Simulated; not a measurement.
Consider this model of liquid or glassy (it is in mid-quench) Hf₁₇O₃₆Al. The frame is taken from the quench, at a set temperature of 2392 K (mean kinetic temperature of the ramp that ends there 2786 K), run with the CHGNet potential and a short-range wall. O atoms were pushed apart under 1.9 Å during the dynamics, to hinder bonds among them. The volume is set by the preparation, not predicted. It is a model cell: composition and starting density were chosen by hand, and all elements were melted together. Formal charges leave 1 hole over. Levels lie close to the Fermi energy in this frame, and no moments were tried. The stretch lasted under a few ps.

```yaml
crystal:
  lattice:
    - [8.86003, 0.00000, 0.00000]
    - [0.00000, 8.86003, 0.00000]
    - [0.00000, 0.00000, 8.86003]
  atoms:
    - { symbol: Hf, position: [0.73164, 0.54243, 0.33763] }
    - { symbol: Hf, position: [0.88755, 0.64916, 0.68241] }
    - { symbol: Hf, position: [0.48924, 0.79141, 0.15737] }
    - { symbol: Hf, position: [0.57364, 0.88260, 0.55666] }
    - { symbol: Hf, position: [0.83332, 0.96311, 0.88749] }
    - { symbol: Hf, position: [0.20893, 0.44239, 0.75755] }
    - { symbol: Hf, position: [0.28087, 0.58509, 0.43025] }
    - { symbol: Hf, position: [0.06609, 0.62487, 0.05697] }
    - { symbol: Hf, position: [0.90543, 0.26300, 0.09011] }
    - { symbol: Hf, position: [0.86647, 0.87622, 0.29966] }
    - { symbol: Hf, position: [0.77497, 0.21780, 0.63720] }
    - { symbol: Hf, position: [0.40600, 0.78212, 0.84985] }
    - { symbol: Hf, position: [0.60505, 0.15814, 0.28307] }
    - { symbol: Hf, position: [0.61394, 0.47084, 0.91005] }
    - { symbol: Hf, position: [0.06981, 0.28601, 0.39021] }
    - { symbol: Hf, position: [0.14917, 0.98752, 0.61272] }
    - { symbol: Hf, position: [0.23678, 0.14334, 0.05000] }
    - { symbol: O, position: [0.91875, 0.82579, 0.03401] }
    - { symbol: O, position: [0.77361, 0.75091, 0.46813] }
    - { symbol: O, position: [0.46686, 0.61598, 0.00659] }
    - { symbol: O, position: [0.57025, 0.70460, 0.70279] }
    - { symbol: O, position: [0.06971, 0.42316, 0.01036] }
    - { symbol: O, position: [0.50906, 0.68288, 0.39301] }
    - { symbol: O, position: [0.26772, 0.38737, 0.34484] }
    - { symbol: O, position: [0.88036, 0.34028, 0.29758] }
    - { symbol: O, position: [0.30301, 0.34029, 0.93500] }
    - { symbol: O, position: [0.24235, 0.20977, 0.62099] }
    - { symbol: O, position: [0.82473, 0.06919, 0.17983] }
    - { symbol: O, position: [0.57440, 0.38206, 0.40776] }
    - { symbol: O, position: [0.71308, 0.98789, 0.69695] }
    - { symbol: O, position: [0.57979, 0.29253, 0.73280] }
    - { symbol: O, position: [0.43761, 0.19163, 0.14388] }
    - { symbol: O, position: [0.99227, 0.26443, 0.62115] }
    - { symbol: O, position: [0.09391, 0.08260, 0.86720] }
    - { symbol: O, position: [0.72480, 0.73531, 0.16816] }
    - { symbol: O, position: [0.20135, 0.67258, 0.86007] }
    - { symbol: O, position: [0.07665, 0.15631, 0.19914] }
    - { symbol: O, position: [0.48057, 0.10911, 0.51263] }
    - { symbol: O, position: [0.78259, 0.19831, 0.86658] }
    - { symbol: O, position: [0.97249, 0.84669, 0.73115] }
    - { symbol: O, position: [0.63717, 0.89067, 0.93262] }
    - { symbol: O, position: [0.42292, 0.94990, 0.02035] }
    - { symbol: O, position: [0.14263, 0.77986, 0.47104] }
    - { symbol: O, position: [0.63221, 0.96165, 0.34153] }
    - { symbol: O, position: [0.07042, 0.52602, 0.61882] }
    - { symbol: O, position: [0.98682, 0.59985, 0.28182] }
    - { symbol: O, position: [0.82465, 0.56908, 0.88035] }
    - { symbol: O, position: [0.80794, 0.46809, 0.52305] }
    - { symbol: O, position: [0.04173, 0.03676, 0.41381] }
    - { symbol: O, position: [0.71661, 0.38356, 0.09126] }
    - { symbol: O, position: [0.34168, 0.87839, 0.62256] }
    - { symbol: O, position: [0.39419, 0.47722, 0.62472] }
    - { symbol: O, position: [0.25039, 0.68925, 0.17617] }
    - { symbol: Al, position: [0.43951, 0.29706, 0.54947] }
```

Computed with PBE, scalar-relativistic without spin-orbit coupling (plane waves to 420 eV, PAW). Sampling: the zone centre alone; Fermi-Dirac width 0.1 eV; no spin polarisation, though the count of electrons is odd. One k-point is coarse where levels lie close to the Fermi energy, as here: forces can move by some tenths of an eV/Å on a denser mesh.

Q: What static pressure (without the ions' kinetic part) does the frame have on this sampling and cutoff?

A: 1.36 GPa

Q: Give the forces on the atoms.

A: 
| atom | Fx | Fy | Fz |
|---|---|---|---|
| Hf1 | 0.15 | 0.43 | -0.59 |
| Hf2 | -0.57 | -1.29 | -3.43 |
| Hf3 | 2.12 | -2.03 | 2.71 |
| Hf4 | -1.12 | -0.84 | -0.81 |
| Hf5 | 1.23 | 1.38 | 0.86 |
| Hf6 | 1.82 | -3.22 | 2.42 |
| Hf7 | -0.06 | 5.05 | -0.56 |
| Hf8 | -0.49 | 5.30 | 2.65 |
| Hf9 | -0.40 | 0.26 | -4.37 |
| Hf10 | 1.61 | -1.61 | -2.08 |
| Hf11 | -1.25 | 1.18 | 1.96 |
| Hf12 | 0.65 | 0.96 | -2.39 |
| Hf13 | -1.91 | 6.47 | -1.79 |
| Hf14 | 1.14 | -1.87 | -1.16 |
| Hf15 | 0.88 | -1.66 | 3.79 |
| Hf16 | -1.98 | 0.31 | 0.65 |
| Hf17 | 2.74 | 0.81 | -4.16 |
| O18 | 3.35 | -1.30 | 2.14 |
| O19 | 1.00 | 0.50 | 1.56 |
| O20 | 1.27 | 0.40 | -0.82 |
| O21 | -0.05 | -0.28 | 1.65 |
| O22 | -2.09 | -3.85 | -0.42 |
| O23 | -2.08 | 0.22 | -1.36 |
| O24 | -0.82 | -0.98 | 0.20 |
| O25 | -1.17 | -0.30 | 0.55 |
| O26 | 1.05 | -1.51 | -0.13 |
| O27 | 1.47 | 0.92 | -1.02 |
| O28 | -2.29 | 0.56 | -0.71 |
| O29 | -0.37 | -2.98 | -1.17 |
| O30 | 0.26 | 1.19 | -4.05 |
| O31 | -0.30 | 2.49 | -0.46 |
| O32 | 1.36 | -0.63 | 2.19 |
| O33 | -1.88 | -1.23 | -0.63 |
| O34 | 0.99 | -0.38 | 1.47 |
| O35 | -2.06 | -1.14 | 2.21 |
| O36 | 0.74 | -0.96 | -0.41 |
| O37 | 2.29 | 1.32 | -1.13 |
| O38 | 2.39 | -0.45 | -2.20 |
| O39 | 2.78 | 0.10 | 1.62 |
| O40 | 0.16 | 0.68 | -0.77 |
| O41 | -1.09 | -2.22 | 0.54 |
| O42 | -4.80 | -0.03 | -0.02 |
| O43 | 0.36 | -0.65 | -0.04 |
| O44 | 0.49 | -4.54 | 0.06 |
| O45 | -0.71 | 1.94 | -1.77 |
| O46 | -1.06 | 0.65 | -0.87 |
| O47 | -1.04 | -0.52 | -0.82 |
| O48 | 0.12 | 0.46 | 3.86 |
| O49 | -1.47 | 0.02 | 1.64 |
| O50 | -2.62 | 1.22 | 0.41 |
| O51 | 2.08 | -0.41 | 2.59 |
| O52 | -2.76 | 1.80 | -0.15 |
| O53 | 1.79 | 0.55 | 1.02 |
| Al54 | 0.17 | -0.28 | 1.55 |
(forces in eV/Å)
